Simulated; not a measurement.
Starting structure for a constructed model of the (111)A surface of 3C silicon carbide, Si-terminated, (√3x√3)R30° Sb adatom at T4 (bottom of the slab: 3 H on 3 bottom sites).

```yaml
crystal:
  lattice:
    - [4.64569, 2.68219, 0.00000]
    - [-4.64569, 2.68219, 0.00000]
    - [0.00000, 0.00000, 27.50000]
  atoms:
    - { symbol: C, position: [0.00000, 0.00000, 0.33680] }
    - { symbol: C, position: [0.33333, 0.66667, 0.33680] }
    - { symbol: C, position: [0.66667, 0.33333, 0.33680] }
    - { symbol: Si, position: [0.00000, 0.33333, 0.35979] }
    - { symbol: Si, position: [0.33333, 0.00000, 0.35979] }
    - { symbol: Si, position: [0.66667, 0.66667, 0.35979] }
    - { symbol: C, position: [0.00000, 0.33333, 0.42875] }
    - { symbol: C, position: [0.33333, 0.00000, 0.42875] }
    - { symbol: C, position: [0.66667, 0.66667, 0.42875] }
    - { symbol: Si, position: [0.00000, 0.66667, 0.45174] }
    - { symbol: Si, position: [0.33333, 0.33333, 0.45174] }
    - { symbol: Si, position: [0.66667, 0.00000, 0.45174] }
    - { symbol: C, position: [0.00000, 0.66667, 0.52071] }
    - { symbol: C, position: [0.33333, 0.33333, 0.52071] }
    - { symbol: C, position: [0.66667, 0.00000, 0.52071] }
    - { symbol: Si, position: [0.00000, 0.00000, 0.54370] }
    - { symbol: Si, position: [0.33333, 0.66667, 0.54370] }
    - { symbol: Si, position: [0.66667, 0.33333, 0.54370] }
    - { symbol: C, position: [0.00000, 0.00000, 0.61267] }
    - { symbol: C, position: [0.33333, 0.66667, 0.61267] }
    - { symbol: C, position: [0.66667, 0.33333, 0.61267] }
    - { symbol: Si, position: [0.00000, 0.33333, 0.63566] }
    - { symbol: Si, position: [0.33333, 0.00000, 0.63566] }
    - { symbol: Si, position: [0.66667, 0.66667, 0.63566] }
    - { symbol: H, position: [0.00000, 0.00000, 0.29571] }
    - { symbol: H, position: [0.33333, 0.66667, 0.29571] }
    - { symbol: H, position: [0.66667, 0.33333, 0.29571] }
    - { symbol: Sb, position: [0.00000, 0.00000, 0.70429] }
```

Computed with PBE (plane waves to 420 eV, PAW).

Model: 28-atom slab, 11.2 Å thick at the start with caps and adatoms (thin: gaps and levels are the slab's own), 6x6x1 mesh, Fermi-Dirac 0.025 eV, dipole correction, 6 atoms held, the rest relaxed; symmetry of the start imposed; no spin, no spin-orbit, no U. Held atoms (counted from 1): 1, 2, 3, 4, 5, 6.

**Question.** Which atoms move most when this structure relaxes, how far, and what energy is gained?

**Answer.** the energy falls by 1.18 eV. In PBE it is, or lies within 0.01 eV a 1x1 cell of, the lowest of the 2 structures of its composition computed so far; subsurface sites and larger cells were not tried. Moves over a fifth of the largest (Å, atoms counted from 1):

```json
[
 {"atom": "Sb28", "Δx": "0.00", "Δy": "0.00", "Δz": "0.29"},
 {"atom": "C19", "Δx": "0.00", "Δy": "0.00", "Δz": "-0.20"},
 {"atom": "C20", "Δx": "0.00", "Δy": "0.00", "Δz": "0.13"},
 {"atom": "C21", "Δx": "0.00", "Δy": "0.00", "Δz": "0.13"},
 {"atom": "Si22", "Δx": "0.10", "Δy": "-0.06", "Δz": "0.03"},
 {"atom": "Si23", "Δx": "-0.10", "Δy": "-0.06", "Δz": "0.03"},
 {"atom": "Si24", "Δx": "0.00", "Δy": "0.11", "Δz": "0.03"},
 {"atom": "Si16", "Δx": "0.00", "Δy": "0.00", "Δz": "-0.11"}
]
```

Path of the relaxation:

| step | E − E_final (eV) |
|---|---|
| 1 | 1.175 |
| 2 | 0.305 |
| 3 | 0.086 |
| 4 | 0.005 |
| 5 | 0.002 |
| 6 | 0.000 |
| 7 | 0.000 |
